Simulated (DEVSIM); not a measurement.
Structure: TaN/ZrO2/n-In0.53Ga0.47As capacitor, at 350 K.

```tsv
layer (left to right)	material	thickness (nm)	Nd (cm⁻³)
1	ZrO2	12.0	-
2	In0.53Ga0.47As	17000	1.1e15
```

Metal gate on the left, work function 4.4 eV. Fixed charge at the semiconductor interface -3.1e10 cm⁻² (in units of +e); no interface traps.

The device is made up for the run: typed textbook-type constants, with dimensions and the other settings drawn at random. Values at 300 K; Nc and Nv go as T^1.5, mobilities as T to minus their exponent, the gap by Varshni's rule with the affinity fixed.

```tsv
parameter	ZrO2	In0.53Ga0.47As
gap (eV)	5.7	0.74
affinity (eV)	2.6	4.51
permittivity	25	13.9
Nc (cm⁻³)	-	2.1e17
Nv (cm⁻³)	-	7.7e18
Varshni α (eV/K)	-	0.00035
Varshni β (K)	-	190
```

Simulated with DEVSIM: 1D Poisson equation in equilibrium, Boltzmann statistics, complete ionisation; no quantum confinement or tunnelling. Metal contacts follow the ideal Schottky-Mott rule: no Fermi-level pinning, no interface dipoles.

Problem. Tabulate band edges, carrier densities and field at -0.55 V on the gate.

Solution. Energies count from the Fermi level of the right contact; mesh points crowd at the junctions.

```tsv
x (μm)	Ec (eV)	Ev (eV)	n (cm⁻³)	p (cm⁻³)	field (V/cm)
0.000	2.350	-3.350	< 1e2	< 1e2	-2600
0.001657	2.350	-3.350	< 1e2	< 1e2	-2600
0.005206	2.349	-3.351	< 1e2	< 1e2	-2600
0.009573	2.348	-3.352	< 1e2	< 1e2	-2600
0.01200	0.437	-0.288	1.4e11	6.9e14	-4200
0.01384	0.435	-0.290	1.4e11	6.6e14	-8600
0.01858	0.431	-0.294	1.6e11	5.7e14	-8500
0.03891	0.414	-0.310	2.8e11	3.3e14	-8100
0.08337	0.380	-0.345	8.9e11	1.1e14	-7300
0.1982	0.306	-0.419	1.0e13	9.0e12	-5600
0.5116	0.195	-0.530	4.2e14	2.3e11	-1700
1.766	0.165	-0.560	1.1e15	8.5e10	≈ 0
4.545	0.165	-0.560	1.1e15	8.5e10	≈ 0
10.75	0.165	-0.560	1.1e15	8.5e10	≈ 0
15.29	0.165	-0.560	1.1e15	8.5e10	≈ 0
16.34	0.165	-0.560	1.1e15	8.5e10	≈ 0
16.75	0.165	-0.560	1.1e15	8.5e10	≈ 0
16.92	0.165	-0.560	1.1e15	8.5e10	≈ 0
16.99	0.165	-0.560	1.1e15	8.5e10	≈ 0
17.00	0.165	-0.560	1.1e15	8.5e10	≈ 0
17.01	0.165	-0.560	1.1e15	8.5e10	≈ 0
17.01	0.165	-0.560	1.1e15	8.5e10	≈ 0
```
